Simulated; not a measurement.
# Effect of biaxial strain +0.83 %, plane normal [111], relaxed out of plane on LiF

Take LiF in the rock salt structure (space group Fm-3m, No. 225; a = 4.068 Å) as the base. Axes: x, y, z lie along the cube axes.

The change: biaxial strain +0.83 %, plane normal [111], relaxed out of plane (Cartesian); in-plane vectors clamped, the third vector and the atoms free.

Method: PBE, no SOC. Γ-centred 14×14×14 mesh, Fermi–Dirac width 0.05 eV.

- Volume per atom = 8.53 Å³ (base 8.42 Å³)
- Shortest interatomic distance = 2.043 Å (base 2.034 Å)
- Energy relative to the base (free energy F) = +0.6 meV/atom
- Pressure (mean of the normal stresses, compression positive) = -0.88 GPa (base 0.00 GPa)
- Band gap = 8.68 eV (base 8.83 eV)
- Gap character = direct at Γ (base direct at Γ)
- Electron mass = 0.86 mₑ (at Γ) (base 0.86 mₑ (at Γ))
- Valence-band top at Γ (three highest levels, from the VBM) = 0.00, -0.06, -0.06 eV
- Out-of-plane strain = -0.31 %
- Ratio −ε⊥/ε∥ = 0.37

Effective masses come from finite differences of ±0.01 Å⁻¹. Whether these cells are dynamically stable was not tested. k-point labels follow each cell's own Brillouin zone.
